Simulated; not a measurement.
## Point defects in ZrS2

Consider a 12-atom supercell of ZrS$_{2}$ in the CdI2 type structure (space group P-3m1, No. 164; layered, stacked along the Cartesian z axis) at its relaxed geometry.

```xyz
12
Lattice="7.3486 0.0000 0.0000 -3.6743 6.3641 0.0000 3.6743 6.3641 5.8603" Properties=species:S:1:pos:R:3 pbc="T T T"
Zr     0.0000     0.0000     0.0000
Zr    -1.8372     3.1820     0.0000
Zr     3.6743     0.0000     0.0000
Zr     1.8372     3.1820     0.0000
S      7.3486     2.1214     1.4425
S      5.5115     5.3034     1.4425
S      3.6743     2.1214     1.4425
S      1.8372     5.3034     1.4425
S      5.5115     7.4248     4.4178
S      3.6743    10.6068     4.4178
S      1.8372     7.4248     4.4178
S      0.0000    10.6068     4.4178
```

One neutral defect a cell, atoms relaxed at fixed cell.

All numbers come from r2SCAN+rVV10, PAW, 500 eV (no SOC).

| variant | largest displacement of a host atom from its site in the perfect cell | energy gained by relaxation | pressure |
|---|---|---|---|
| perfect supercell | – | – | 0.0 GPa |
| Si on a S site, symmetric start | 0.04 Å | 0.40 eV | -0.5 GPa |
| Hf on a Zr site, symmetric start | 0.02 Å | 0.01 eV | -0.3 GPa |
| S on a Zr site (antisite), symmetric start | 0.14 Å | 0.34 eV | -1.5 GPa |

Perfect ZrS$_{2}$ is a non-magnetic d⁰ semiconductor and was run without spin; the defect cells were run with spin, from small starting moments. The cell is small, so the values are those of an ordered compound at a high defect concentration; dilute-limit values will differ. A case with no gap was solved on a k-mesh chosen for an insulator, which is coarse for it. The defect started on the symmetric site and kept its symmetry, so it may sit on a saddle. With Hf on a Zr site the starting moments died away, as expected for an isovalent substitution in a d⁰ host. With S on a Zr site (antisite) they died away wholly or in part, and another magnetic solution may exist there.
